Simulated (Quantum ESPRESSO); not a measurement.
Quantum ESPRESSO run on Sn2S3 (Pnma, 20 atoms in the cell): self-consistent single point.

Method of the run: LDA (PZ), GBRV 1.5 ultrasoft (LDA) pseudopotentials (plane waves; Quantum ESPRESSO 7.5).

```yaml
crystal:
  lattice:
    - [9.11779, 0.00000, 0.00000]
    - [0.00000, 3.76347, 0.00000]
    - [0.00000, 0.00000, 14.47365]
  atoms:
    - { symbol: Sn, position: [0.34083, 0.75000, 0.55098] }
    - { symbol: Sn, position: [0.65917, 0.25000, 0.44902] }
    - { symbol: Sn, position: [0.15917, 0.25000, 0.05098] }
    - { symbol: Sn, position: [0.84083, 0.75000, 0.94902] }
    - { symbol: Sn, position: [0.96996, 0.75000, 0.33554] }
    - { symbol: Sn, position: [0.03004, 0.25000, 0.66446] }
    - { symbol: Sn, position: [0.53004, 0.25000, 0.83554] }
    - { symbol: Sn, position: [0.46996, 0.75000, 0.16446] }
    - { symbol: S, position: [0.47919, 0.75000, 0.39602] }
    - { symbol: S, position: [0.52081, 0.25000, 0.60398] }
    - { symbol: S, position: [0.02081, 0.25000, 0.89602] }
    - { symbol: S, position: [0.97919, 0.75000, 0.10398] }
    - { symbol: S, position: [0.83280, 0.75000, 0.50175] }
    - { symbol: S, position: [0.16720, 0.25000, 0.49825] }
    - { symbol: S, position: [0.66720, 0.25000, 0.00175] }
    - { symbol: S, position: [0.33280, 0.75000, 0.99825] }
    - { symbol: S, position: [0.21970, 0.75000, 0.70752] }
    - { symbol: S, position: [0.78030, 0.25000, 0.29248] }
    - { symbol: S, position: [0.28030, 0.25000, 0.20752] }
    - { symbol: S, position: [0.71970, 0.75000, 0.79248] }
```

Reference input (self-consistent single point, DFT, LDA (PZ), plane waves, GBRV 1.5 ultrasoft (LDA) pseudopotentials): ecutwfc = 40 Ry; ecutrho = 200 Ry; occupations = fixed; potentials = {Sn: sn_lda_v1.4.uspp.F.UPF, S: s_lda_v1.4.uspp.F.UPF}; K_POINTS = automatic 3 6 2 1 1 1; nbnd = 96; conv_thr = 1e-10 Ry; mixing_beta = 0.3. This run's input differs from it in these lines:

```diff
@@ -14,3 +14,3 @@
    ecutwfc = 40,
-   ecutrho = 200,
+   ecutrho = 80,
    occupations = 'fixed',
```

Output (repeated stretches shortened):

```
     Self-consistent Calculation

     iteration #  1     ecut=    40.00 Ry     beta= 0.30

     total energy              =   -1560.38960906 Ry
     estimated scf accuracy    <       5.02009545 Ry

     iteration #  2     ecut=    40.00 Ry     beta= 0.30

     total energy              =   -1560.64092597 Ry
     estimated scf accuracy    <       0.88857701 Ry

     iteration #  3     ecut=    40.00 Ry     beta= 0.30

     total energy              =   -1560.87112769 Ry
     estimated scf accuracy    <       0.10577194 Ry

   [... 14 blocks of this kind left out ...]

     iteration # 18     ecut=    40.00 Ry     beta= 0.30

     total energy              =   -1560.89177551 Ry
     estimated scf accuracy    <          1.0E-09 Ry

     iteration # 19     ecut=    40.00 Ry     beta= 0.30
     End of self-consistent calculation

     highest occupied, lowest unoccupied level (ev):     6.4396    7.3777

!    total energy              =   -1560.89177551 Ry
     estimated scf accuracy    <          2.3E-12 Ry

     convergence has been achieved in  19 iterations

     Forces acting on atoms (cartesian axes, Ry/au):

     atom    1 type  1   force =    -0.00131676   -0.00000000   -0.00133796
     atom    2 type  1   force =     0.00131676    0.00000000    0.00133796
     atom    3 type  1   force =     0.00131676    0.00000000   -0.00133796
     atom    4 type  1   force =    -0.00131676    0.00000000    0.00133796
     atom    5 type  1   force =    -0.00321750    0.00000000   -0.00049866
     atom    6 type  1   force =     0.00321750    0.00000000    0.00049866
   [... lines left out ...]

     Total force =     0.012253     Total SCF correction =     0.000003

          total   stress  (Ry/bohr**3)                   (kbar)     P=       -5.94
  -0.00003518   0.00000000   0.00000000           -5.17        0.00        0.00
   0.00000000  -0.00004941   0.00000000            0.00       -7.27        0.00
   0.00000000   0.00000000  -0.00003663            0.00        0.00       -5.39

   JOB DONE.
```

The run converged in 19 iterations. Against the reference run the free energy drops by 47.3 meV/atom, the pressure goes from -2.62 to -0.59 GPa, the largest force goes from 0.088 to 0.084 eV/Å and the gap on the mesh hardly changes (0.934 to 0.938 eV). These shifts are numerical errors: at 80 Ry the density cutoff is only twice the wavefunction cutoff, below the factor of four that holds the full density of the plane waves, and Quantum ESPRESSO warns of it. The lower energy and the smaller pressure are thus no improvement. The similar largest force hides larger changes on single atoms: the force on the first Sn even changes sign.

The starting cell comes from a database of computed structures (which also holds hypothetical and non-ambient phases and stackings), without a prior relaxation at this level. The shifted mesh does not hold Γ, so a gap read on it misses any band edge there.

Cost on one core of a shared machine: roughly 7 min.
